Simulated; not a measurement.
**Pressure series in YOF**

Consider YOF (space group R-3m, No. 166; a = 3.820 Å, c = 19.110 Å (hexagonal axes)).

Cell and atoms are relaxed at each pressure.

Levels (PAW): PBE (420 eV, no SOC); PBEsol (420 eV, no spin-orbit coupling).

The base cell above is that of PBE; each level relaxes its own structures.

| case | lattice parameter a, PBE | lattice parameter a, PBEsol |
|---|---|---|
| pressure −2 GPa | 7.251 bohr | 7.163 bohr |
| pressure −1 GPa | 7.234 bohr | 7.147 bohr |
| pressure 0.9 GPa | 7.204 bohr | 7.119 bohr |
| pressure 2.1 GPa | 7.184 bohr | 7.102 bohr |
| pressure 4.5 GPa | 7.149 bohr | 7.069 bohr |
| pressure 9 GPa | 7.088 bohr | 7.013 bohr |
| pressure 15 GPa | 7.016 bohr | 6.946 bohr |
| pressure 22.5 GPa | 6.938 bohr | 6.874 bohr |
| pressure 30 GPa | 6.870 bohr | 6.810 bohr |

PBE lies above PBEsol in every row, by 0.060 bohr to 0.088 bohr. They put the cases in the same order.

Load acts through the strain it causes; cell and atoms are relaxed under it. No phonon test of stability was made. No other phases were tried under pressure.
